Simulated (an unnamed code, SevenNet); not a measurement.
Ba₂N (R-3m, No. 166, 3 atoms in the primitive cell; a and c are those of the hexagonal cell, three times as large; start mp-1892): properties by level of theory

```json
[
 {"level (code)": "SevenNet-l3i5", "lattice parameter a (Å)": "4.064", "c axis length (Å)": "23.053"},
 {"level (code)": "LDA (unnamed code)", "lattice parameter a (Å)": "3.857", "c axis length (Å)": "22.179"},
 {"level (code)": "r²SCAN (unnamed code)", "lattice parameter a (Å)": "4.011", "c axis length (Å)": "22.968"}
]
```

Caveats: the relaxation could not lower the start's symmetry, so the cell can be a saddle point above a distorted one (SevenNet-l3i5, LDA, r²SCAN). The unnamed code's density-functional and Hartree–Fock values are scalar-relativistic unless marked +SOC, with PAW data made under PBE.

Static lattice: no zero-point or thermal effects.

A start named mp-… is a Materials Project structure, which need not be a measured phase.

The unnamed code is a program for electronic structure.
